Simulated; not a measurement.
Take Ta in the bcc (W type) structure (space group Im-3m, No. 229; a = 3.3051 Å) as the base.

The other end (x = 1) is V in the bcc (W type) structure (space group Im-3m, No. 229): 13.30 Å³/atom, gap zero.

All numbers come from r2SCAN, without spin-orbit coupling, earlier PAW set.

For the base:

The magnetic state is not spin-polarised and the volume per atom is 18.05 Å³.

It is then changed as follows: a fraction x = 0.25 of the Ta sites is given to V, ordered in a cell of 4 atoms (starting symmetry P4/mmm) and fully relaxed.

Tabulated Pauling electronegativity and covalent radius: Ta 1.50, 1.70 Å; V 1.63, 1.53 Å.

Starting cell:

```
CELL_PARAMETERS angstrom
      0.00000    -3.23087     0.00000
      0.00000     0.00000    -3.23087
      6.46174     0.00000     0.00000
ATOMIC_POSITIONS crystal
  Ta 0.00000 0.00000 0.00000
  Ta 0.50000 0.50000 0.75000
  V  0.00000 0.00000 0.50000
  Ta 0.50000 0.50000 0.25000
```

**Question.** What does the calculation give for the magnetic state after the change?

**Answer.** The magnetic state goes from not spin-polarised to ferromagnetic.

**Question.** Predict the new volume per atom.

**Answer.** The volume per atom shrinks by 1.00 Å³, from 18.05 Å³ to 17.05 Å³.

Real Ta–V alloys are not magnetic: r2SCAN tends to overestimate magnetism in metals, and the volume given for Ta3V is that of its ferromagnetic state. Other magnetic orders were not ruled out. These are small ordered cells, not random alloys; other orderings at the same x differ. Whether these cells are dynamically stable was not tested. Seeded moments were not kept for Ta → V. Spin-polarised in the final run: Ta3V; the other runs are not.
